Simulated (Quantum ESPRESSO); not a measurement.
# Parameter sweep on TaC (Fm-3m, 2 atoms in the cell)

```yaml
crystal:
  lattice:
    - [-2.25847, 0.00000, 2.25847]
    - [0.00000, 2.25847, 2.25847]
    - [-2.25847, 2.25847, 0.00000]
  atoms:
    - { symbol: Ta, position: [0.00000, 0.00000, 0.00000] }
    - { symbol: C, position: [0.50000, 0.50000, 0.50000] }
```

Base run A: LDA (PZ), GBRV 1.5 ultrasoft (LDA) pseudopotentials (Quantum ESPRESSO), self-consistent single point.

Its settings: ecutwfc = 40 Ry; ecutrho = 320 Ry; occupations = smearing; smearing = fd; degauss = 0.0073499 Ry; potentials = {Ta: ta_lda_v1.uspp.F.UPF, C: c_lda_v1.2.uspp.F.UPF}; K_POINTS = automatic 10 10 10 0 0 0; conv_thr = 1e-10 Ry; mixing_beta = 0.5.

The starting cell comes from a database of computed structures (which also holds hypothetical and non-ambient phases and stackings), without a prior relaxation at this level. Its lattice was rescaled by a random factor within 2.5 % of one. Spin polarisation is off. In the base run, with a pressure of about -23 GPa the cell is away from its equilibrium volume at this level.

ΔF is the free energy per atom less that of run A. 

Run A gave: pressure (GPa) -22.97; TS (meV/atom) 7.9.

Runs:
- B: degauss = 0.000146997 Ry
- C: degauss = 0.000734986 Ry
- D: degauss = 0.0018375 Ry
- E: degauss = 0.0036749 Ry
- F: degauss = 0.011025 Ry
- G: degauss = 0.0147 Ry
- H: degauss = 0.02205 Ry
- I: degauss = 0.036749 Ry
- J: degauss = 0.058799 Ry

What does run F change against A?

The free energy falls by 5.5 meV/atom and the pressure goes from -22.97 to -22.83 GPa.

What does run H change against A?

The free energy drops by 41.3 meV/atom and the pressure goes from -22.97 to -22.14 GPa.

| run | ΔF (meV/atom) | pressure (GPa) | TS (meV/atom) |
|---|---|---|---|
| A | 0.00 | -22.97 | 7.9 |
| B | 3.3 | -23.06 | 0.0 |
| C | 3.2 | -23.06 | 0.1 |
| D | 3.0 | -23.06 | 0.3 |
| E | 2.6 | -23.05 | 1.3 |
| F | -5.5 | -22.83 | 21.4 |
| G | -14.3 | -22.64 | 41.5 |
| H | -41.3 | -22.14 | 99.0 |
| I | -131.1 | -20.57 | 285.0 |
| J | -361.9 | -16.24 | 786.6 |
